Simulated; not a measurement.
```yaml
crystal:
  lattice:
    - [0.04099, 2.86650, 2.86650]
    - [2.86650, 0.04099, 2.86650]
    - [2.90749, 2.90749, 0.00000]
  atoms:
    - { symbol: Zn, position: [0.00228, 0.00228, 0.99772] }
    - { symbol: Se, position: [0.24772, 0.24772, 0.25228] }
```

No spin polarisation.

Calculations: PBE (plane waves to 420 eV, PAW, spin-orbit coupling left out). Settings: 10×10×10 k-points, 0.05 eV Fermi–Dirac smearing.

Task: Predict the electron mass and space group.

Result: The electron mass is 0.090 mₑ (at Γ). The space group is Imm2 (No. 44).

The levels and masses belong to the bands next to the band gap. The cells carry an imposed strain or load. Effective masses come from finite differences of ±0.01 Å⁻¹. Whether these cells are dynamically stable was not tested. The cell was made from ZnSe in the zinc blende structure (space group F-43m, No. 216) by this change: tensor shear ε_xy = +1.43 %.

The program is a quantum-chemistry and plane-wave code.
